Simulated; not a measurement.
Ta with two functionals, biaxial strain +3.03 %, plane normal [001], relaxed out of plane

Consider Ta in the bcc (W type) structure (space group Im-3m, No. 229; a = 3.320 Å; relaxed with 0.1 eV smearing). Axes: x, y, z lie along the cube axes.

(Cell as relaxed with PBE.)

Levels (PAW): PBE (420 eV, no spin-orbit coupling); r2SCAN (500 eV, without spin-orbit coupling).

Each level relaxes its own structure.

```tsv
base	PBE	r2SCAN
volume per atom	18.30 Å³	18.07 Å³
lattice parameter a	332.0 pm	330.6 pm
band gap	zero	zero
```

It is then changed as follows: tensile biaxial strain of 3.03 % in the plane normal to [001], as in epitaxy on a mismatched substrate; the out-of-plane cell vector and the atoms relax.

| quantity | PBE | r2SCAN |
|---|---|---|
| energy relative to the base (free energy F) | +21 meV/atom | +22 meV/atom |
| out-of-plane strain | -3.71 % | -3.73 % |
| mean in-plane stress (compression positive) | -5.6 GPa | -5.7 GPa |

PBE's energy relative to the base lies 0.5 meV/atom below r2SCAN's; PBE's in-plane stress lies 0.1 GPa above r2SCAN's. Neither level is exact; r2SCAN is the comparison here, not a measurement.

Stability against distortions was not tested. All final runs are without spin polarisation.
